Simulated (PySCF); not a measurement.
PySCF 2.14.0, CAM-B3LYP/def2-svp: Cr(NH)2(Cl)(OMe) (C[O][Cr](=[NH])(=[NH])[Cl]), 11 atoms. The geometry is a generated start, not checked to be a minimum at this level.

```
Property                                      Result
-------------------------------  -------------------
task                             energy and gradient
method                                     cam-b3lyp
basis                                       def2-svp
mol.max_memory                               7000 MB
mf.init_guess                        minao (default)
mf.DIIS                              CDIIS (default)
mf.diis_space                            8 (default)
mf.conv_tol                          1e-09 (default)
mf.grids.level                           3 (default)
basis functions (reference run)                  130
grid points (reference run)                   144832
```

```xyz
11

Cr    -0.9380     0.1500    -0.3513
N     -1.6200    -1.3392    -0.3803
H     -1.9903    -2.2595    -0.5721
N     -0.8006     0.7808    -1.8555
H     -0.6969     1.0106    -2.8350
Cl    -2.3625     1.3633     0.5871
O      0.4908     0.1957     0.5268
C      1.7257     0.0543     1.0993
H      1.9836    -1.0126     1.1707
H      2.4895     0.5753     0.5017
H      1.7187     0.4814     2.1086
```

The reference run uses exact four-centre integrals. One run each, on a shared machine, so no times are given.

Settings tried, all else as in the reference:
- density fitting, auxbasis = autoaux
- density fitting, auxbasis = def2-universal-jfit
- density fitting of J alone, exact K
- density fitting

**Question.** Which settings reproduce the reference to 0.10 meV/atom in energy, 1.0 meV/Å in forces (largest component)?

**Answer.** Within it: density fitting, auxbasis = autoaux. At the edge (between 0.75 and 1.33 times the tolerance): density fitting. Outside: density fitting of J alone, exact K; density fitting, auxbasis = def2-universal-jfit.

| setting | energy against the reference | difference in forces (largest component) |
|---|---|---|
| density fitting, auxbasis = autoaux | +0.058 meV/atom | 0.69 meV/Å |
| density fitting | −0.089 meV/atom | 0.39 meV/Å |
| density fitting of J alone, exact K | −0.24 meV/atom | 0.35 meV/Å |
| density fitting, auxbasis = def2-universal-jfit | +2200 meV/atom | 480 meV/Å |

Total energies are compared; such shifts often cancel in part in energy differences. def2-universal-jfit is made for Coulomb alone and misses functions that exchange needs. No test of the SCF solution's stability was run. Also tried and not ranked: density fitting, auxbasis = def2-universal-jkfit (same energy as a listed run); COSX exchange (sgx_fit, pjs) with fitted J, mf.with_df.grids_level_i = 1, mf.with_df.grids_level_f = 1 (gradient came out as NaN); COSX exchange (sgx_fit, pjs) with fitted J, mf.with_df.grids_level_i = 1, mf.with_df.grids_level_f = 2 (default) (gradient came out as NaN); COSX exchange (sgx_fit, pjs) with fitted J, mf.with_df.grids_level_i = 1, mf.with_df.grids_level_f = 3 (gradient came out as NaN); COSX exchange (sgx_fit, pjs) with fitted J, mf.with_df.grids_level_i = 1, mf.with_df.grids_level_f = 4 (gradient came out as NaN). The tolerance is a choice made for this comparison.
